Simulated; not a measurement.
What pressure 30 GPa does to BN

Take BN in the h-BN type structure (space group P6_3/mmc, No. 194; a = 2.501 Å, c = 6.526 Å; layered, stacked along the Cartesian z axis) as the base.

Modification: cell and atoms relaxed at a pressure of 30 GPa.

All numbers come from an electronic-structure code, r2SCAN+rVV10, PAW, cutoff 500 eV, scalar-relativistic without spin-orbit coupling. k-mesh 15×15×5 (Γ-centred); smearing 0.05 eV (Fermi–Dirac).

The volume per atom shrinks by 2.150 Å³ (8.83 Å³ → 6.69 Å³) and the density rises by 0.75 g/cm³ to 3.08 g/cm³. The c/a ratio decreases by 0.5274, from 2.610 to 2.082 and the shortest interatomic distance decreases by 0.0253 Å (1.444 Å → 1.418 Å). The enthalpy H = E + PV relative to the base's energy comes out as +1.39 eV/atom and the band gap shrinks by 0.21 eV to 4.53 eV. The gap character becomes indirect, K–Γ (30 % along) → L–M (29 % along) (base: indirect, k = (0.267, 1/3, 0) in the run's primitive reciprocal basis → M) and the smallest direct gap drops by 0.14 eV (5.18 eV → 5.04 eV). The width of the top valence band rises by 0.396 eV (3.33 eV → 3.72 eV).

From pressure 30 GPa on, the axis ratios lie over 15 % from the base's, so the cell there is far from its starting form. Load acts through the strain it causes; cell and atoms are relaxed under it. Stability against distortions was not tested. Competing high-pressure phases were not computed.
